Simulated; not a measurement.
Cell of ZrS2 on ZrS2 on ZrS2 (ZrS2 octahedral (1T); facing atoms over hollows or bridges), atoms relaxed in a fixed cell:

```yaml
crystal:
  lattice:
    - [3.64892, 0.00000, 0.00000]
    - [-1.82446, 3.16006, 0.00000]
    - [0.00000, 0.00000, 32.90000]
  atoms:
    - { symbol: S, position: [0.66667, 0.33333, 0.27905] }
    - { symbol: Zr, position: [0.00000, 0.00000, 0.32337] }
    - { symbol: S, position: [0.33333, 0.66667, 0.36757] }
    - { symbol: S, position: [0.66667, 0.33333, 0.45583] }
    - { symbol: Zr, position: [0.33333, 0.66667, 0.50001] }
    - { symbol: S, position: [0.00000, 0.00000, 0.54419] }
    - { symbol: S, position: [0.66667, 0.33333, 0.63243] }
    - { symbol: Zr, position: [0.00000, 0.00000, 0.67662] }
    - { symbol: S, position: [0.33333, 0.66667, 0.72093] }
```

The numbers are results of PBE+D3(BJ) (plane waves to 420 eV, PAW), not measurements. Scalar-relativistic, without spin–orbit coupling. Its k-point mesh 9×9×1, Fermi–Dirac width 0.01 eV. A dipole correction is on.

Question: Give the plane-averaged electrostatic potential energy of an electron along the normal (the smooth PAW potential), about its mean over the cell, from 5 Å under the lowest atom to 5 Å over the highest.

Answer: (z (Å), V (eV)): (4.240, 5.18); (4.387, 5.18); (4.679, 5.18); (4.825, 5.18); (5.118, 5.18); (5.264, 5.18); (5.410, 5.18); (5.703, 5.18); (5.849, 5.18); (6.141, 5.18); (6.288, 5.18); (6.434, 5.17); (6.726, 5.16); (6.872, 5.15); (7.165, 5.11); (7.311, 5.08); (7.457, 5.01); (7.750, 4.75); (7.896, 4.50); (8.188, 3.45); (8.335, 2.39); (8.481, 0.71); (8.773, -3.26); (8.920, -4.57); (9.212, -6.02); (9.358, -6.49); (9.504, -6.77); (9.797, -6.79); (9.943, -7.45); (10.236, -11.20); (10.382, -13.09); (10.674, -14.57); (10.820, -13.84); (10.967, -12.27); (11.259, -8.25); (11.405, -7.09); (11.698, -6.89); (11.844, -6.73); (11.990, -6.34); (12.283, -5.10); (12.429, -4.05); (12.721, -0.39); (12.868, 1.54); (13.014, 2.87); (13.306, 4.08); (13.452, 4.29); (13.745, 4.15); (13.891, 3.77); (14.037, 3.10); (14.330, 0.13); (14.476, -1.95); (14.768, -4.89); (14.915, -5.67); (15.061, -6.24); (15.353, -6.91); (15.500, -6.89); (15.792, -7.89); (15.938, -9.69); (16.084, -11.80); (16.377, -14.52); (16.523, -14.52); (16.816, -11.81); (16.962, -9.71); (17.108, -7.91); (17.400, -6.91); (17.547, -6.93); (17.839, -6.26); (17.985, -5.69); (18.132, -4.91); (18.424, -1.98); (18.570, 0.10); (18.863, 3.07); (19.009, 3.74); (19.155, 4.11); (19.448, 4.24); (19.594, 4.03); (19.886, 2.81); (20.032, 1.47); (20.179, -0.46); (20.471, -4.12); (20.617, -5.17); (20.910, -6.41); (21.056, -6.80); (21.202, -6.97); (21.495, -7.17); (21.641, -8.34); (21.933, -12.35); (22.080, -13.92); (22.226, -14.66); (22.518, -13.18); (22.664, -11.29); (22.957, -7.54); (23.103, -6.88); (23.396, -6.86); (23.542, -6.58); (23.688, -6.11); (23.980, -4.65); (24.127, -3.34); (24.419, 0.62); (24.565, 2.31); (24.712, 3.37); (25.004, 4.41); (25.150, 4.66); (25.443, 4.92); (25.589, 4.98); (25.735, 5.02); (26.028, 5.06); (26.174, 5.07); (26.466, 5.08); (26.612, 5.08); (26.759, 5.09); (27.051, 5.09); (27.197, 5.09); (27.490, 5.09); (27.636, 5.09); (27.782, 5.09); (28.075, 5.09); (28.221, 5.09); (28.513, 5.09); (28.660, 5.09)
